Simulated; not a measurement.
Energy of HfGe2 (space group No. 123) less that of HfGe2 (space group No. 63), by level of theory

No measured value is used here. The No. 123 crystal is hypothetical: HfGe2 was set up in the Al2Cu structure type (No. 140), but relaxed out of it to the higher symmetry of No. 123 (under PBEsol, very nearly so). The No. 63 crystal has the C49 (ZrSi2) type.

```json
[
 {"level (code)": "PBE", "value (meV/atom)": "348"},
 {"level (code)": "PBEsol", "value (meV/atom)": "408"},
 {"level (code)": "PBE-D3(BJ)", "value (meV/atom)": "…"}
]
```

Question: Fill in the missing entries.

Answer: 
- PBE-D3(BJ), value (meV/atom): 433

Density-functional levels without +SOC have no spin–orbit coupling. Each level is taken at its own relaxed cell. The program's density-functional and Hartree–Fock values are scalar-relativistic unless marked +SOC, with PAW data made under PBE.
